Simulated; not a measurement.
S on the Zn site (broken-bond start) in zinc-blende ZnS: one set of geometries, relaxed with PBE, evaluated (PAW, plane waves to 420 eV, 500 eV under r2SCAN) with PBE, r2SCAN.

Details: 64-site cell; 2×2×2 shifted k-points; start: the Zn site; started 0.95 Å off site, one bond broken; charged states image-corrected; finite-size errors of tenths of an eV; relaxed from one start, so a lower configuration may exist; flagged in the runs: a strain field that reaches the edge of the cell.

| quantity | PBE | r2SCAN |
|---|---|---|
| host gap (eV) | 2.01 | … |
| ε(+1/0) above the VBM (eV) | 0.24 | … |
| ε(0/−1) above the VBM (eV) | 1.49 | … |
| largest moment on one atom at charge +1 (μB) | 0.22 | … |
| neutral formation energy against S8 molecule in a box, hcp Zn (eV) | 3.92 | … |
| largest moment on one atom at charge −1 (μB) | 0.29 | … |

Question: Given the lower rungs, what does r2SCAN give?

Answer: 
- host gap (eV), r2SCAN: 2.56
- ε(+1/0) above the VBM (eV), r2SCAN: 0.33
- ε(0/−1) above the VBM (eV), r2SCAN: 1.49
- largest moment on one atom at charge +1 (μB), r2SCAN: 0.23
- neutral formation energy against S8 molecule in a box, hcp Zn (eV), r2SCAN: 4.30
- largest moment on one atom at charge −1 (μB), r2SCAN: 0.31

The program is a code for electronic structure.
